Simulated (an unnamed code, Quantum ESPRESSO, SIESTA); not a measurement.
# One structure in several programs: Hf2HC (R-3m, 4 atoms in the cell)

Self-consistent single point.

```xyz
4
Lattice="1.6456 0.9501 5.1784 -1.6456 0.9501 5.1784 0.0000 -1.9002 5.1784" Properties=species:S:1:pos:R:3 pbc="T T T"
Hf     0.0000     0.0000    11.7360
Hf     0.0000     0.0000     3.7992
H      0.0000     0.0000     0.0000
C      0.0000     0.0000     7.7676
```

Shared settings, as the unnamed code writes them: kpoints.mp_grid.grid = 11 11 11; scf.occupations.method = gaussian; scf.occupations.width = 0.1 eV. Potentials and cutoffs stand in the table.

```
code                                                                                                                                 model  pressure (GPa)  largest force (eV/Å)       cutoff
----------------  ------------------------------------------------------------------------------------------------------------------------  --------------  --------------------  -----------
SIESTA            LDA PW92, numerical atomic orbitals DZP, PseudoDojo LDA standard norm-conserving potentials (rewritten from UPF to PSML)           -9.22                 0.112  grid 300 Ry
unnamed                                                                                                LDA (PW92), PAW files made with PBE           -7.56                 0.223       420 eV
Quantum ESPRESSO                                                                       LDA (PZ), GBRV 1.5 ultrasoft (LDA) pseudopotentials           -7.69                 0.217        40 Ry
```

On the unnamed code's run: spin-orbit coupling is off.

The spread over the programs that give each value: pressure within 1.66 GPa; largest force within 0.111 eV/Å.

SIESTA uses small atom-centred bases, whose incompleteness enters pressures, forces and empty levels differently from a plane-wave cutoff. The unnamed code's pressure is given at a fixed set of plane waves, as the other plane-wave codes print theirs; with its correction for the finite basis it is -7.40 GPa. The same LDA comes in different parametrisations, which differ slightly. In the pressure, SIESTA (by 1.60) lies more than 1 GPa from the median of the plane-wave programs. In the force vectors, SIESTA (by 0.108) lies more than 0.08 eV/Å from the median of the plane-wave programs.

The starting cell comes from a database of computed structures (which also holds hypothetical and non-ambient phases and stackings), without a prior relaxation at this level.

Keys are those of the unnamed code.
